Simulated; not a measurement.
Start from TaC in the rock salt structure (space group Fm-3m, No. 225; a = 4.4623 Å).

Method: DFT with r2SCAN, PAW potentials and a 500 eV plane-wave cutoff, spin-orbit coupling left out.

Before the change:

```
Quantity                 Result
-------------------  ----------
Lattice parameter a  8.433 bohr
```

Perturbation: every Ta is replaced by Nb; the structure is relaxed again.

Tabulated Pauling electronegativity and covalent radius: Ta 1.50, 1.70 Å; Nb 1.60, 1.64 Å.

Task: What happens to the lattice parameter a?

Result: The lattice parameter a rises by 0.037 bohr to 8.470 bohr.

Stability against distortions was not tested. The final runs are not spin-polarised. An odd electron count without spin: NbC and TaC.
